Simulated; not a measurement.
Defect: O vacancy in TiO2 (Pbca), charge state +2. Method: PBE, PAW (plane waves to 420 eV).

96-site cell at the relaxed PBE lattice, the Γ point alone, smearing 0.01 eV, spin-restricted, no finite-size correction. Energies are static. The charge state is imposed; whether it is stable for some Fermi level was not computed. Forms of the defect that were not tried may lie lower.

Barriers: single points on a 2×2×2 k-point mesh shifted by half a step at the bands' geometries.

The step: one O atom jumps into the vacancy from a nearby O site; the atom moves 1.52 Å along (-0.22, 0.01, -0.18) of the unit cell; the moving atom starts with neighbours Ti at 1.84, Ti at 1.84 Å and ends with Ti at 1.84, Ti at 1.84 Å.

Question: Estimate the migration barrier of this step that PBE, PAW returns for this input.

Answer: 0.084 eV, the same both ways. At the saddle the moving atom has neighbours 2 Ti at 1.80 Å. The saddle point's order was not checked, and it lies on a symmetry element of the cell, where a band can be held.
